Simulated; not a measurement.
```
Li
1.0
    3.05781     0.00000     0.00000
   -1.52890     2.64814     0.00000
    0.00000     0.00000    27.50806
Li
11
Direct
  0.00000   0.00000   0.00000
  0.33333   0.66667   0.09091
  0.00000   0.00000   0.18182
  0.33333   0.66667   0.27273
  0.00000   0.00000   0.36364
  0.33333   0.66667   0.45455
  0.00000   0.00000   0.54545
  0.33333   0.66667   0.63636
  0.00000   0.00000   0.72727
  0.33333   0.66667   0.81818
  0.66667   0.33333   0.90909
```

These are PBE (plane waves to 420 eV, PAW) values and carry that method's errors. Scalar-relativistic, without spin–orbit coupling. Its k-point mesh 27×27×4, Fermi–Dirac width 0.1 eV.

This stack holds a planar fault. Which, and at what energy?

1 × E fault in 2H of Li (in a parent form that need not be the stable one), layers chhhhhhhhcc; about 0 mJ/m² each.
